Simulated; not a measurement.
Migration barriers of interstitials in metallic hosts: PBE bands (plane waves to 420 eV, PAW, climbing-image NEB) beside r2SCAN single points (500 eV) at the PBE geometries. Forward barriers of single hops from the lowest site run, static nuclei, no finite-size correction. The rows are a random draw from the bands that converged and passed our checks of state and shape. Saddle orders were checked for a part of the study's bands only and are not shown. Spin-orbit coupling is left out. Barriers are for the listed meshes and can shift on denser ones: in the 1.80 Å hop of O in Ag, the end lies 0.13 eV over the start on the PBE band's mesh, but 0.21 eV on the densest mesh run.

| Defect | Route | Hop (Å), direction in the unit cell | End over start, densest mesh run (eV) | Cell and PBE mesh | r2SCAN k-points | PBE (eV) | r2SCAN (eV) |
|---|---|---|---|---|---|---|---|
| interstitial Cl in bcc Nb, charge 0 | Cl moves farthest | 1.65 along (0.00, 0.00, -0.50) | 0.00 | 36 sites, 2×2×3 shifted | same mesh | 1.09 | 1.20 |
| interstitial O in fcc Ag, charge 0 | O moves farthest | 2.91 along (0.50, 0.00, -0.50) | 0.00 | 32 sites, 3×3×3 shifted | same mesh | 0.60 | … |
| interstitial B in bcc Nb, charge 0 | B moves farthest | 1.65 along (0.00, 0.00, -0.50) | 0.00 | 36 sites, 2×2×3 shifted | same mesh | 0.91 | 0.90 |
| interstitial B in hcp Ru, charge 0 | B moves farthest | 2.15 along (0.00, 0.00, 0.50) | 0.00 | 36 sites, 2×2×2 shifted along c | same mesh | 1.75 | … |
| interstitial O in fcc Ag, charge 0 | O moves farthest | 1.80 along (0.25, 0.25, -0.25) | 0.21 | 32 sites, 3×3×3 shifted | same mesh | 0.32 | 0.34 |
| interstitial N in hcp Ru, charge 0 | N moves farthest | 1.62 along (0.33, 0.66, -0.10) | 0.19 | 36 sites, 3×3×3 shifted along c | same mesh | 1.06 | 1.01 |
| interstitial O in bcc Ta, charge 0 | O moves farthest | 1.66 along (0.00, 0.00, 0.50) | 0.00 | 36 sites, 2×2×3 shifted | same mesh | 0.83 | 0.91 |
| interstitial O in fcc Rh, charge 0 | O moves farthest | 1.66 along (-0.25, 0.25, -0.25) | 0.77 | 32 sites, 2×2×2 shifted | same mesh | 1.49 | 1.61 |

Problem. Fill in the missing entries.

Solution. 
- interstitial B in hcp Ru, charge 0, r2SCAN (eV): 1.71
- interstitial O in fcc Ag, charge 0, r2SCAN (eV): 0.59
